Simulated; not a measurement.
Thermal properties of GaP (zinc blende, F-43m) at 300 K from the quasi-harmonic free energy (plane waves, PAW), with LDA throughout, for two phonon meshes and two pressures. The first row is the reference, at zero pressure. Dynamical quadrupoles are not included, which affects long acoustic waves in this non-centrosymmetric crystal.

| run | q mesh / k mesh | V (Å³/atom) | α_L (10⁻⁶/K) | bulk modulus B_T (GPa) | γ | C_P (J/mol/K) |
|---|---|---|---|---|---|---|
| LDA | 5×5×5 / 10×10×10 | 19.72 | 5.0 | 86.7 | 0.72 | 43.6 |
| LDA, coarser phonon mesh (3×3×3) | 3×3×3 / 9×9×9 | 19.71 | (withheld) | (withheld) | 0.67 | 43.6 |
| LDA, pressure 15 GPa | 5×5×5 / 10×10×10 | 17.31 | 0.9 | 147 | 0.20 | 41.6 |

### Question
Fill in the missing entries.

### Answer

- LDA, coarser phonon mesh (3×3×3), α_L (10⁻⁶/K): 4.7
- LDA, coarser phonon mesh (3×3×3), bulk modulus B_T (GPa): 86.8

No phase change or melting is allowed for: the numbers belong to this structure as given.

The program is a first-principles code.
